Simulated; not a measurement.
## A computed series for PtSe2: pressure series

The parent structure is PtSe2 in the CdI2 type structure (space group P-3m1, No. 164; a = 3.739 Å, c = 4.630 Å; layered).

Cell and atoms are relaxed at each pressure.

Level of theory: DFT with PBEsol-D3(BJ), PAW potentials and a 420 eV plane-wave cutoff, no spin-orbit coupling.

Two rows of this table had their results exchanged by mistake.

```
pressure          volume per atom (Å³)  shortest distance (Å)  band gap
----------------  --------------------  ---------------------  --------
pressure −2 GPa                  19.20                  2.508      zero
pressure −1 GPa                  18.92                  2.504      zero
pressure 0.3 GPa                 18.62                  2.498      zero
pressure 0.7 GPa                 18.54                  2.497      zero
pressure 1.5 GPa                 18.37                  2.494      zero
pressure 3 GPa                   17.13                  2.464      zero
pressure 5 GPa                   17.79                  2.481      zero
pressure 7.5 GPa                 17.44                  2.472      zero
pressure 10 GPa                  18.11                  2.488      zero
```

**Question.** Which two?

**Answer.** The rows for pressure 3 GPa and pressure 10 GPa: the volume has to fall steadily with pressure, so 18.11 Å³ belongs to pressure 3 GPa and 17.13 Å³ to pressure 10 GPa.

Load acts through the strain it causes; cell and atoms are relaxed under it. Whether these cells are dynamically stable was not tested. Competing high-pressure phases were not computed. The final runs are not spin-polarised.
